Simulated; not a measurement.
A 72-atom cell of Hf on the Ta site in epsilon TaN, charge 0, off equilibrium (a step of a relaxation). These are PBE, PAW (plane waves to 420 eV) values and carry that method's errors. 4×4×4 Γ-centred k-points, no spin polarisation. The relaxation began from host sites. No random moves were made, so the site's symmetry is held.

```
72
Lattice="10.455 0.000 0.000 -5.227 9.054 0.000 0.000 0.000 8.764" Properties=species:S:1:pos:R:3 pbc="T T T"
Ta    -0.002    -0.006    -0.004
Hf     0.000     3.018     1.461
Ta     2.621     1.507     1.461
N     -1.048     1.758    -0.028
N      2.052     0.000    -0.002
N      1.615     2.741    -0.028
Ta    -0.002    -0.006     2.925
Ta     0.000     3.018     4.384
Ta     2.626     1.505     4.388
N     -1.048     1.758     2.949
N      2.052     0.000     2.924
N      1.615     2.741     2.949
Ta    -0.002     0.001     5.843
Ta     0.000     3.018     7.301
Ta     2.626     1.505     7.298
N     -1.032     1.773     5.843
N      2.050    -0.002     5.843
N      1.594     2.747     5.843
Ta    -2.618     4.531    -0.004
Ta    -2.616     7.546     1.461
Ta    -0.002     6.043     1.461
N     -3.642     6.307    -0.001
N     -0.567     4.555    -0.028
N     -1.030     7.283    -0.002
Ta    -2.618     4.531     2.925
Ta    -2.617     7.546     4.383
Ta    -0.003     6.049     4.388
N     -3.642     6.307     2.922
N     -0.567     4.555     2.949
N     -1.030     7.283     2.924
Ta    -2.612     4.528     5.843
Ta    -2.617     7.546     7.303
Ta    -0.003     6.049     7.298
N     -3.640     6.302     5.843
N     -0.562     4.534     5.843
N     -1.032     7.286     5.843
Ta     5.227     0.000    -0.004
Ta     5.230     3.019     1.461
Ta     7.835     1.504     1.461
N      4.209     1.778    -0.002
N      7.276    -0.007    -0.002
N      6.815     2.750    -0.002
Ta     5.227     0.000     2.925
Ta     5.230     3.020     4.383
Ta     7.831     1.500     4.388
N      4.209     1.778     2.924
N      7.276    -0.007     2.924
N      6.815     2.750     2.924
Ta     5.227     0.000     5.843
Ta     5.230     3.020     7.303
Ta     7.831     1.500     7.298
N      4.212     1.778     5.843
N      7.274    -0.010     5.843
N      6.814     2.753     5.843
Ta     2.619     4.528    -0.004
Ta     2.614     7.542     1.461
Ta     5.227     6.036     1.461
N      1.588     6.304    -0.002
N      4.670     4.528    -0.001
N      4.200     7.273    -0.001
Ta     2.619     4.528     2.925
Ta     2.614     7.542     4.383
Ta     5.227     6.036     4.383
N      1.588     6.304     2.924
N      4.670     4.528     2.922
N      4.200     7.273     2.922
Ta     2.614     4.525     5.843
Ta     2.614     7.542     7.303
Ta     5.227     6.036     7.303
N      1.591     6.303     5.843
N      4.664     4.528     5.843
N      4.203     7.278     5.843
```

Task: Which atoms (counted from 1) feel the largest forces, and how much energy is released by the end of this relaxation?

Result: 
```json
[
 {"atom": "Ta27", "Fx": "-0.02", "Fy": "-0.16", "Fz": "-0.13", "size (eV/Å)": "0.21"},
 {"atom": "Ta33", "Fx": "-0.02", "Fy": "-0.16", "Fz": "0.13", "size (eV/Å)": "0.21"},
 {"atom": "Ta9", "Fx": "-0.13", "Fy": "0.10", "Fz": "-0.13", "size (eV/Å)": "0.21"},
 {"atom": "Ta15", "Fx": "-0.13", "Fy": "0.10", "Fz": "0.13", "size (eV/Å)": "0.21"},
 {"atom": "Ta45", "Fx": "0.15", "Fy": "0.06", "Fz": "-0.13", "size (eV/Å)": "0.21"},
 {"atom": "Ta51", "Fx": "0.15", "Fy": "0.06", "Fz": "0.13", "size (eV/Å)": "0.21"}
]
```
Relaxation lowers the energy by 0.010 eV.
